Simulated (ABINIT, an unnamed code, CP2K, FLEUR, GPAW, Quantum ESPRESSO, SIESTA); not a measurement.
Code comparison for CoAl (P1, 2 atoms in the cell)

Self-consistent single point.

```
CELL_PARAMETERS angstrom
      2.86000     0.00000     0.00000
      0.00000     2.86000     0.00000
      0.00000     0.00000     2.86000
ATOMIC_POSITIONS crystal
  Al 0.49913 0.50152 0.49022
  Co 0.00087 0.99848 0.00978
```

All programs got the same cell, k-point mesh and kind of occupations (in the unnamed code's words: kpoints.mp_grid.grid = 8 8 8; scf.occupations.method = gaussian; scf.occupations.width = 0.136 eV); potentials, basis and cutoffs are each program's usual ones.

```tsv
code	model	pressure (GPa)	largest force (eV/Å)	k-points	cutoff
CP2K	PBE, GPW, DZVP-MOLOPT-SR-GTH basis, GTH-PBE potentials (GTH_POTENTIALS)	-3.03	0.409	260	grid 600 Ry
GPAW	PBE, GPAW PAW datasets PBE (gpaw-data 1.0.1)	-0.24	0.412	260	800 eV
FLEUR	PBE, all-electron FLAPW (FLEUR), scalar-relativistic valence	–	0.413	260	Kmax 4 1/bohr
ABINIT	PBE, norm-conserving pseudopotentials (PseudoDojo nc-sr-05 PBE standard)	-1.29	0.404	260	48 Ha
Quantum ESPRESSO	PBE, PSlibrary PAW (PBE) pseudopotentials	-1.68	0.409	260	50 Ry
unnamed code	PBE, default PAW files	-1.28	0.399	260	default
SIESTA	GGA PBE, numerical atomic orbitals DZP, PseudoDojo PBE standard norm-conserving potentials (rewritten from UPF to PSML)	-2.65	0.421	296	grid 300 Ry
```

Size of the force on each atom (eV/Å): Sizes of forces hide their directions.

```json
[
 {"code": "CP2K", "Al1": "0.409", "Co2": "0.400"},
 {"code": "GPAW", "Al1": "0.412", "Co2": "0.412"},
 {"code": "FLEUR", "Al1": "0.413", "Co2": "0.405"},
 {"code": "ABINIT", "Al1": "0.404", "Co2": "0.404"},
 {"code": "Quantum ESPRESSO", "Al1": "0.409", "Co2": "0.409"},
 {"code": "unnamed code", "Al1": "0.399", "Co2": "0.399"},
 {"code": "SIESTA", "Al1": "0.411", "Co2": "0.421"}
]
```

A dash marks a value that a program does not give, or that is left out as unsure.

The spread over the programs that give each value: pressure within 2.79 GPa; largest force within 0.022 eV/Å.

The starting cell has typed, rounded lattice constants, without a prior relaxation at this level. Its atoms were displaced at random from the sites of space group no. 221. On the unnamed code's run: Spin polarisation is off.

Q: Why do the programs differ, and what cannot be compared?

A: Differences of this kind can come from the potentials, where these differ, and from what each basis and cutoff leave unconverged. The valence holds different numbers of electrons (CP2K 20, GPAW 12, FLEUR 18, ABINIT 20, Quantum ESPRESSO 12, the unnamed code 20, SIESTA 20). The zero of total energies and Fermi levels follows the potentials and each program's conventions, so they are not compared here. CP2K and SIESTA use small atom-centred bases, whose incompleteness enters pressures, forces and empty levels differently from a plane-wave cutoff. FLEUR treats all electrons, but the usual bases taken here (sphere radii, linearisation, local orbitals, empty states) were not tested for convergence, so the values are no reference for the others. The unnamed code's pressure is given at a fixed set of plane waves, as the other plane-wave codes print theirs; with its correction for the finite basis it is -1.17 GPa. The programs reduce the same mesh by symmetry to different extents, which changes the work and not the result. In the pressure, CP2K (by 1.74), GPAW (by 1.05) and SIESTA (by 1.37) lie more than 1 GPa from the median of the plane-wave programs.

Left out of this page: Elk (not drawn, or without a comparable value).

Keys are those of the unnamed code.
